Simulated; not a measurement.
Worked example: self-consistent single point of PbI2K2O4C2H2 (Amm2, 13 atoms in the cell) in the unnamed code.

Method of the run: LDA (PW92), default PAW files made with PBE (plane waves; the unnamed code).

The change in words: lattice scaled by 1.03 at fixed fractional coordinates, so the bonds inside the formate ions stretch too. Reference geometry:
```xyz
13
Lattice="5.7055 0.0000 0.0000 0.0000 3.3304 6.6992 0.0000 -3.3304 6.6992" Properties=species:S:1:pos:R:3 pbc="T T T"
Pb     2.8527     0.0000     0.8604
I      2.8527     0.0000     8.7622
I      0.0000     0.0000     2.4411
K      0.0000     0.0000     6.6483
K      0.0000     0.0000    10.9412
O      1.7647     1.8770     5.7533
O      3.9408    -1.8770     5.7533
O      3.9408     1.8770     5.7533
O      1.7647    -1.8770     5.7533
C      2.8527     1.5933     5.2629
C      2.8527    -1.5933     5.2629
H      2.8527     1.1351     4.4708
H      2.8527    -1.1351     4.4708
```

Reference input (self-consistent single point, DFT, LDA (PW92), plane waves, default PAW files made with PBE): basis.ecutwfc = 30.9 Ry; kpoints.mp_grid.grid = 6 6 6; hamiltonian.xc = lda; hamiltonian.pseudopotentials = {kind: paw} (the program's default PAW files); scf.occupations.method = fermi_dirac; scf.occupations.width = 0.0073 Ry. This run's input differs from it in these lines:

```diff
@@ -3,5 +3,5 @@
   lattice:
-    - [5.705500, 0.000000, 0.000000]
-    - [0.000000, 3.330437, 6.699223]
-    - [0.000000, -3.330437, 6.699223]
+    - [5.876665, 0.000000, 0.000000]
+    - [0.000000, 3.430350, 6.900200]
+    - [0.000000, -3.430350, 6.900200]
   atoms:
```

Output, abridged:

```
SCF iter   1: F=—  HF=-32048.214531 eV  |F-HF|=—  |Δ(HF+E_count)|=         —  Δρ=9.90e-3  dr2=2.33e-1  ethr=1.77e-3  ⟨swp⟩=9.5  Hψ=16203  notcnv=0  defer=34
all-band conjugate gradients solve this SCF's bands
preconditioner: auto → Resta (q_TF=auto, 2.301 Å⁻¹)
SCF iter   2: F=—  HF=-32048.155901 eV  |F-HF|=—  |Δ(HF+E_count)|=   5.86e-2  Δρ=4.04e-3  dr2=2.99e-2  ethr=2.33e-4  ⟨swp⟩=2.0  Hψ=6124  notcnv=0  defer=87
   [... lines left out ...]
SCF iter   5: F=—  HF=-32048.147364 eV  |F-HF|=—  |Δ(HF+E_count)|=   3.68e-5  Δρ=9.06e-5  dr2=2.92e-5  ethr=3.65e-7  ⟨swp⟩=2.3  Hψ=5314  notcnv=0  defer=87
SCF iter   6: F=—  HF=-32048.147370 eV  |F-HF|=—  |Δ(HF+E_count)|=   6.27e-6  Δρ=2.13e-5  dr2=1.85e-6  ethr=2.92e-8  ⟨swp⟩=2.2  Hψ=5044  notcnv=0  defer=93
SCF iter   7: F=—  HF=-32048.147370 eV  |F-HF|=—  |Δ(HF+E_count)|=   1.43e-7  Δρ=5.61e-6  dr2=1.45e-7  ethr=1.85e-9  ⟨swp⟩=2.0  Hψ=5679  notcnv=0  defer=93
SCF iter   8: F=-32048.147370 eV  HF=-32048.147370 eV  |F-HF|=3.64e-10  |Δ(HF+E_count)|=   8.55e-9  Δρ=1.59e-6  dr2=1.06e-8  ethr=1.00e-10  ⟨swp⟩=13.8  Hψ=16817  notcnv=0
SCF 1 converged in 8 iterations: F = -32048.147370 eV  dr2 = 1.06e-8
Free energy (F): -32048.147370 eV
Internal energy: -32048.147370 eV  (E = F + TS)
E sigma→0 (E₀):  -32048.147370 eV
Entropy (-TS):   -0.000000 eV (-0.000 meV/atom)
Fermi energy:    4.569470 eV
--- Forces (eV/Å), atoms counted from 1 ---
  atom   1  Pb     0.00000000    -0.00000000    -0.33020256
  atom   2  I     -0.00000000     0.00000000     0.00180528
  atom   3  I      0.00000000    -0.00000000    -0.12176317
  atom   4  K      0.00000000    -0.00000000    -0.10311752
  atom   5  K     -0.00000000     0.00000000     0.19108873
  atom   6  O      0.32535565     0.17277703     0.18032564
  atom   7  O     -0.32535565    -0.17277703     0.18032564
  atom   8  O     -0.32535565     0.17277703     0.18032564
   [... lines left out ...]
  atom  13  H      0.00000000     4.27130482    -7.34477708
--- Stress (GPa, compression-positive) ---
       -3.645552       0.000000       0.000000
        0.000000      -0.492792      -0.000000
        0.000000      -0.000000       4.549929
  P = ⅓ Tr σ = 0.1372 GPa (1.372 kbar)
  The stress holds the Pulay correction. Without it, at fixed plane waves, as pw.x and ABINIT print it: P = -0.1819 GPa
```

The run converged in 8 iterations. Against the reference run the free energy drops by 31.1 meV/atom, the pressure goes from 5.76 to 0.14 GPa, the largest force goes from 10.851 to 8.496 eV/Å and the gap on the mesh goes from 3.298 to 3.280 eV.

The starting cell comes from a database of published, mostly measured structures (it also holds non-ambient and calculated ones), without a prior relaxation at this level. Its lattice was rescaled by a random factor within 2.5 % of one. For this run, on top of that: lattice scaled by 1.03. Spin-orbit coupling is off. Forces in this geometry exceed 1 eV/Å: the largest push C and H apart, since the C–H bonds are too short, as is usual in X-ray structures. Part of the drop in energy and pressure comes from stretching these bonds, not from the crystal's response to volume alone. The unnamed code's pressure includes its estimate of the finite-basis (Pulay) stress.

Cost on one core of a shared machine: roughly 2 min.

Keys are those of the unnamed code.
